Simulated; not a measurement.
# Si on the 1x1 (110) surface of bcc Mo, one in a 2x2 cell, started at the site 'bridge Mo-Mo (span 2.7 Å)'

All values below come from PBE (plane waves to 420 eV, PAW).

Slab: 17 atoms, 6.5 Å thick at the start under the adsorbate (thin: gaps and levels are the slab's own); k 6x6x1, smearing 0.1 eV, dipole-corrected; 8 atoms held, the rest relaxed; start symmetry kept, larger cells not searched; no spin, no spin-orbit, no U, no dispersion correction. At the end it is bonded to 2 Mo. In PBE this state lies 0.73 eV over the lowest of the starts that converged ('hollow Mo-Mo-Mo').

The adsorption energy against bulk silicon (per atom, not a free atom) comes out as -0.15 eV and the work function of the top face is 4.89 eV. The change of the work function is 0.30 eV, the change of the step from the bottom to the top vacuum level, against the clean slab comes out as 0.36 eV and the energy released by relaxation comes out as 0.57 eV. The height of the binding atom over the mean of the host atoms within 0.3 Å of the top one comes out as 1.938 Å, the nearest host atoms of the binding atom is Mo at 2.43 Å, Mo at 2.43 Å, Mo at 3.23 Å and the largest move of a host atom is 0.08 Å. The cost is about 11 core-minutes (a rough figure).

A negative adsorption energy means that the adsorbate is more stable on the surface than in its reference.
